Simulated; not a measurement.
Results of LDA (PAW) for CsCl-type FeAl.

Settings: plane-wave cutoff 520 eV, 22×22×22 k mesh, Fermi–Dirac smearing 0.035 eV (set by the program), no spin polarisation, scalar-relativistic PAW data made under PBE.

Computed at the level's own relaxed cell.

Hill averages of the elastic tensor: K = 207.3 GPa, G = 120.1 GPa. Volume 11.112 Å³/atom, mean atomic mass 41.413 u.

Problem. Work out the density, the sound velocities of a polycrystal and the elastic Debye temperature, and Pugh's ratio at this level.

Solution. ρ = 1.66054 × 41.413/11.112 = 6.189 g/cm³. v_l = √[(K + 4G/3)/ρ] = 7.705 km/s and v_t = √(G/ρ) = 4.405 km/s. The mean follows from 3/v_m³ = 1/v_l³ + 2/v_t³: v_m = 4.895 km/s. Θ_D = (ħ/k_B) v_m (6π²/V)^(1/3) = 76.38 K Å s/km × 4.895 × 1.7467 Å⁻¹ = 653 K, counting all atoms of the cell. K/G = 1.73, to be set beside Pugh's rough bound of 1.75 between brittle and ductile metals.
